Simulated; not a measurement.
## Fermi-surface data of TiN under load (space group Fm-3m)

Data:

```
CELL_PARAMETERS angstrom
      0.00000     2.08023     2.08023
      2.08023     0.00000     2.08023
      2.08023     2.08023     0.00000
ATOMIC_POSITIONS crystal
  Ti 0.00000 0.00000 0.00000
  N  0.50000 0.50000 0.50000
```

All values below come from PBEsol, rigid bands (plane waves, PAW, scalar-relativistic). Condition of this run: hydrostatic pressure 10 GPa (the target of the relaxation). Geometry: cell and atoms relaxed with PBEsol, then loaded as said.

```
Quantity                                                           Value
------------------------------------  ----------------------------------
density of states at the Fermi level  0.768 states/(eV·cell), both spins
bare Sommerfeld coefficient                    0.90 mJ/(mol of atoms·K²)
Drude plasma energy                                               8.1 eV
root-mean-square Fermi velocity                                7.7e5 m/s
resistivity times τ                                     7.4 ×10⁻²² Ω·m·s
```

A metal at this level (no band gap); rigid bands, thermally averaged at 300 K, both spins. Spin-orbit coupling is left out. τ is one relaxation time for all states.
